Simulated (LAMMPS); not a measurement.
One set-up with several potentials: a periodic row of edge dislocations in Ni (fcc), 136 to 141 Å apart (depending on the potential) on the (111) plane, under a shear stress of 50 MPa at 300 K.

The levels:
- EAM-type CuNi.eam.alloy: classical MD, pair style eam/alloy, file CuNi.eam.alloy (LAMMPS); Onat and Durukanoglu, J Phys Cond Matt, 26, 035404 (2014)
- EAM-type Ni.adp: classical MD, pair style adp, file Ni.adp (LAMMPS); Mishin et al, Acta Mater, 53, 4029 (2005)
- EAM-type NiAlH_jea.eam.alloy: classical MD, pair style eam/alloy, file NiAlH_jea.eam.alloy (LAMMPS); Moody and Baskes, Modell Sim Mater Sci Eng, 3, 289-307 (1995)
- EAM-type smf7: classical MD, pair style eam, the elements' _smf7.eam files (smf7) (LAMMPS); Foiles, Phys Rev B 32, 7685 (1985)
- EAM-type universal-3 set of Foiles, Baskes and Daw: classical MD, pair style eam, the elements' _u3.eam files (universal-3 set of Foiles, Baskes and Daw) (LAMMPS); Foiles et al, Phys Rev B, 33, 7983 (1986)

| potential | speed | drag |
|---|---|---|
| EAM-type CuNi.eam.alloy | 650 ± 15 m/s | 1.9e-5 Pa s |
| EAM-type Ni.adp | 1051 ± 9 m/s | 1.2e-5 Pa s |
| EAM-type NiAlH_jea.eam.alloy | 817 ± 5 m/s | 1.5e-5 Pa s |
| EAM-type smf7 | 820 ± 10 m/s | 1.5e-5 Pa s |
| EAM-type universal-3 set of Foiles, Baskes and Daw | 828 ± 10 m/s | 1.5e-5 Pa s |

Caution (rows EAM-type Ni.adp; EAM-type NiAlH_jea.eam.alloy; EAM-type smf7; EAM-type universal-3 set of Foiles, Baskes and Daw): at such speeds drag grows with speed, so τ b / v is not the low-speed coefficient.

Uncertainties are statistical and leave out the potential's own error.
